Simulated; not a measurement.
# Cl on the 1x1 (001) surface of tetragonal MoSi2 (cut with top plane Si), one in a 1x1 cell, started at the site 'top Si'

Host crystal: tetragonal MoSi2, a metal or without a clear band gap (PBE).

These are PBE (plane waves to 420 eV, PAW) values and carry that method's errors.

Set-up: 7 atoms, 6.3 Å thick at the start under the adsorbate (thin: gaps and levels are the slab's own); mesh 10x10x1; 0.1 eV smearing; dipole correction on; 3 atoms held, the rest relaxed; symmetry of the start imposed; no spin, no spin-orbit, no U, no dispersion correction. At the end it is bonded to Si. In PBE it is, or lies within 0.03 eV of, the lowest of the starts that converged.

```json
{
 "adsorption energy against ½ Cl2(g)": "-1.93 eV",
 "work_function_of_the_top_face": "5.42 eV",
 "change_of_the_work_function": "0.98 eV",
 "change_of_the_step_from_the_bottom_to_the_top_vacuum_level_against_the_clean_slab": "1.03 eV",
 "energy_released_by_relaxation": "0.15 eV",
 "height of the binding atom over the mean of the host atoms within 0.3 Å of the top one": "2.056 Å",
 "nearest_host_atoms_of_the_binding_atom": "Si at 2.06 Å, Mo at 4.08 Å, Si at 4.67 Å (each atom of the cell counted once, at its nearest periodic image)",
 "largest_move_of_a_host_atom": "0.11 Å",
 "cost": "about 40 core-seconds (a rough figure)"
}
```

A negative adsorption energy means that the adsorbate is more stable on the surface than in its reference.
